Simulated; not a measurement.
## CaF2: Be on a Ca site, symmetric start

The reference is an 18-atom supercell of CaF₂ in the fluorite structure (space group Fm-3m, No. 225; a = 5.4206 Å) at its relaxed geometry.

One thing is altered: a neutral Be on a Ca site, symmetric start, atoms relaxed at fixed cell.

All numbers come from PBEsol (plane waves to 420 eV, PAW, scalar-relativistic without spin-orbit coupling). Γ-centred 5×4×5 mesh, Fermi–Dirac width 0.01 eV.

```csv
quantity,base,changed,shift
pressure,0.0 GPa,-0.6 GPa,-0.6 GPa
gap of the supercell,7.25 eV,6.26 eV,-0.99 eV
total moment of the cell,–,0.0 μB,–
energy gained by relaxation,–,1.50 eV,–
mean distance from the defect site to the eight F atoms around it,2.35 Å,2.20 Å,-0.15 Å
```

The mean distance hides a split: Be ends with four close F atoms at 1.74 Å, and the other four lie much farther away. The cell is small, so the values are those of an ordered compound at a high defect concentration; dilute-limit values will differ. The defect cell started with C2/m symmetry, lower than the cubic symmetry of the Ca site, and kept it. Its inversion centre at Be holds the four close F atoms in one plane with Be and rules out a tetrahedron, so this may be a saddle and not the ground state. The defect cell is spin-polarised and ends with 0.0 μB, as expected for closed-shell Be²⁺ in place of Ca²⁺.

The program is a first-principles code.
